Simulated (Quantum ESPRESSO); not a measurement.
A self-consistent single point of SiC (P6_3mc, 8 atoms in the cell) with Quantum ESPRESSO.

Method: LDA (PZ), GBRV 1.5 ultrasoft (LDA) pseudopotentials (plane waves; Quantum ESPRESSO).

```
SiC
1.0
    3.02814     0.00000     0.00000
   -1.51407     2.62245     0.00000
    0.00000     0.00000     9.91336
Si C
4 4
Direct
  0.00000   0.00000   0.00000
  0.00000   0.00000   0.50000
  0.66667   0.33333   0.75018
  0.33333   0.66667   0.25018
  0.00000   0.00000   0.81216
  0.00000   0.00000   0.31216
  0.66667   0.33333   0.56329
  0.33333   0.66667   0.06329
```

Reference input (self-consistent single point, DFT, PBE, plane waves, GBRV 1.5 ultrasoft (PBE) pseudopotentials): ecutwfc = 40 Ry; ecutrho = 200 Ry; occupations = smearing; smearing = gauss; degauss = 0.0147 Ry; potentials = {Si: si_pbe_v1.uspp.F.UPF, C: c_pbe_v1.2.uspp.F.UPF}; K_POINTS = automatic 12 12 4 0 0 0; conv_thr = 1e-10 Ry; mixing_beta = 0.3. This run's input differs from it in these lines:

```diff
@@ -23,4 +23,4 @@
 ATOMIC_SPECIES
-Si    28.0850  si_pbe_v1.uspp.F.UPF
-C     12.0110  c_pbe_v1.2.uspp.F.UPF
+Si    28.0850  si_lda_v1.uspp.F.UPF
+C     12.0110  c_lda_v1.2.uspp.F.UPF
 ATOMIC_POSITIONS {crystal}
```

Output, abridged:

```
     Self-consistent Calculation

     iteration #  1     ecut=    40.00 Ry     beta= 0.30

     total energy              =     -84.68733060 Ry
     estimated scf accuracy    <       1.91237929 Ry

     iteration #  2     ecut=    40.00 Ry     beta= 0.30

     total energy              =     -84.73787784 Ry
     estimated scf accuracy    <       0.25332763 Ry

     iteration #  3     ecut=    40.00 Ry     beta= 0.30

     total energy              =     -84.79546234 Ry
     estimated scf accuracy    <       0.02305991 Ry

   [... 8 blocks of this kind left out ...]

     iteration # 12     ecut=    40.00 Ry     beta= 0.30

     total energy              =     -84.79746518 Ry
     estimated scf accuracy    <          1.9E-09 Ry

     iteration # 13     ecut=    40.00 Ry     beta= 0.30
     End of self-consistent calculation

     the Fermi energy is    11.0949 ev

!    total energy              =     -84.79746518 Ry
     estimated scf accuracy    <          7.7E-11 Ry
     smearing contrib. (-TS)   =      -0.00000000 Ry
     internal energy E=F+TS    =     -84.79746518 Ry

     convergence has been achieved in  13 iterations

     Forces acting on atoms (cartesian axes, Ry/au):

     atom    1 type  1   force =     0.00000000    0.00000000    0.00463368
     atom    2 type  1   force =     0.00000000    0.00000000    0.00463368
     atom    3 type  1   force =    -0.00000000   -0.00000000    0.00116677
     atom    4 type  1   force =    -0.00000000    0.00000000    0.00116677
     atom    5 type  2   force =     0.00000000    0.00000000    0.00844972
   [... lines left out ...]

     Total force =     0.024384     Total SCF correction =     0.000002

          total   stress  (Ry/bohr**3)                   (kbar)     P=       70.69
   0.00046862   0.00000000   0.00000000           68.94        0.00        0.00
   0.00000000   0.00046862  -0.00000000            0.00       68.94       -0.00
   0.00000000  -0.00000000   0.00050438            0.00       -0.00       74.20

   JOB DONE.
```

The run converged in 13 iterations. Against the reference run the pressure goes from 15.31 to 7.07 GPa, the largest force hardly changes (0.367 to 0.366 eV/Å) and the gap on the mesh goes from 2.218 to 2.163 eV.

The starting cell was generated: these elements placed on a structure prototype, without a prior relaxation; its stacking is that of the known 4H polytype of SiC. Its lattice was rescaled by a random factor within 2.5 % of one. With a pressure of about 7 GPa the cell is away from its equilibrium volume at this level.

Cost on one core of a shared machine: roughly 40 s.
